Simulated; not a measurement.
Start of a relaxation of fluorite-type CoSi2 (0 0 1) on cubic HfO2 (0 0 1) (film strained to the substrate, started from cuts of the bulks and a machine-learned relaxation; slabs Hf5O12 and Co4Si8, which can lie off the formulas), prepared with a machine-learned potential:

```yaml
crystal:
  lattice:
    - [3.60452, 0.00000, -0.03386]
    - [0.00000, 3.60452, -0.12552]
    - [-1.14512, -0.30463, 25.92873]
  atoms:
    - { symbol: Hf, position: [0.97636, 0.92742, 0.17577] }
    - { symbol: Hf, position: [0.43860, 0.31026, 0.07424] }
    - { symbol: Hf, position: [0.06125, 0.98107, 0.37792] }
    - { symbol: Hf, position: [0.51881, 0.45886, 0.27712] }
    - { symbol: Hf, position: [0.57650, 0.51320, 0.47776] }
    - { symbol: O, position: [0.46671, 0.88045, 0.13810] }
    - { symbol: O, position: [0.94903, 0.35253, 0.11361] }
    - { symbol: O, position: [0.85596, 0.28713, 0.01284] }
    - { symbol: O, position: [0.37974, 0.80074, 0.03703] }
    - { symbol: O, position: [0.54402, 0.93665, 0.33920] }
    - { symbol: O, position: [0.04070, 0.43309, 0.31715] }
    - { symbol: O, position: [0.06118, 0.43435, 0.21465] }
    - { symbol: O, position: [0.57433, 0.94281, 0.23984] }
    - { symbol: O, position: [0.60000, 0.02626, 0.53122] }
    - { symbol: O, position: [0.09257, 0.51020, 0.51937] }
    - { symbol: O, position: [0.05851, 0.49204, 0.41891] }
    - { symbol: O, position: [0.56116, 0.99958, 0.43727] }
    - { symbol: Co, position: [0.66370, 0.65168, 0.75770] }
    - { symbol: Co, position: [0.12232, 0.09519, 0.64389] }
    - { symbol: Co, position: [0.83666, 0.77831, 0.98713] }
    - { symbol: Co, position: [0.20876, 0.21800, 0.87052] }
    - { symbol: Si, position: [0.14298, 0.61578, 0.70355] }
    - { symbol: Si, position: [0.64531, 0.13057, 0.70413] }
    - { symbol: Si, position: [0.60681, 0.98175, 0.59452] }
    - { symbol: Si, position: [0.10772, 0.53781, 0.58602] }
    - { symbol: Si, position: [0.29476, 0.74264, 0.92428] }
    - { symbol: Si, position: [0.74786, 0.25176, 0.92794] }
    - { symbol: Si, position: [0.68817, 0.17616, 0.81318] }
    - { symbol: Si, position: [0.18690, 0.69544, 0.81467] }
```

These are PBE (plane waves to 420 eV, PAW) values and carry that method's errors. Scalar-relativistic, without spin–orbit coupling; the runs are not spin-polarised. Its k-point mesh 9×9×1, Fermi–Dirac width 0.05 eV.

Held fixed: cell quantities a, b, gamma; free forces relaxed under 0.04 eV/Å.

Question: What does it relax into, and how much energy is released?

Answer: The energy falls by 1.004 eV, and the end has space group P1.

```yaml
crystal:
  lattice:
    - [3.60463, 0.00052, -0.01788]
    - [0.00011, 3.60500, -0.11063]
    - [-1.02936, -0.19410, 26.02929]
  atoms:
    - { symbol: Hf, position: [0.03296, 0.98380, 0.18166] }
    - { symbol: Hf, position: [0.49936, 0.20449, 0.07467] }
    - { symbol: Hf, position: [0.05244, 0.02317, 0.38357] }
    - { symbol: Hf, position: [0.51904, 0.50970, 0.28293] }
    - { symbol: Hf, position: [0.58348, 0.55089, 0.48245] }
    - { symbol: O, position: [0.52032, 0.88347, 0.14429] }
    - { symbol: O, position: [0.00797, 0.29178, 0.10841] }
    - { symbol: O, position: [0.78202, 0.18913, 0.99047] }
    - { symbol: O, position: [0.43458, 0.70467, 0.04058] }
    - { symbol: O, position: [0.53886, 0.03774, 0.34184] }
    - { symbol: O, position: [0.03518, 0.53397, 0.32167] }
    - { symbol: O, position: [0.04704, 0.48750, 0.21811] }
    - { symbol: O, position: [0.54435, 0.00029, 0.24300] }
    - { symbol: O, position: [0.59932, 0.06388, 0.53207] }
    - { symbol: O, position: [0.09737, 0.56213, 0.52619] }
    - { symbol: O, position: [0.06444, 0.53694, 0.42469] }
    - { symbol: O, position: [0.56904, 0.03851, 0.43869] }
    - { symbol: Co, position: [0.67083, 0.62499, 0.75647] }
    - { symbol: Co, position: [0.13474, 0.09418, 0.64347] }
    - { symbol: Co, position: [0.71443, 0.68487, 0.97506] }
    - { symbol: Co, position: [0.20564, 0.15556, 0.86852] }
    - { symbol: Si, position: [0.15306, 0.61001, 0.70134] }
    - { symbol: Si, position: [0.65337, 0.10988, 0.70125] }
    - { symbol: Si, position: [0.61950, 0.08122, 0.59554] }
    - { symbol: Si, position: [0.11896, 0.58019, 0.59232] }
    - { symbol: Si, position: [0.21036, 0.66923, 0.91824] }
    - { symbol: Si, position: [0.72302, 0.16948, 0.91876] }
    - { symbol: Si, position: [0.68716, 0.13997, 0.81117] }
    - { symbol: Si, position: [0.18853, 0.64013, 0.81209] }
```
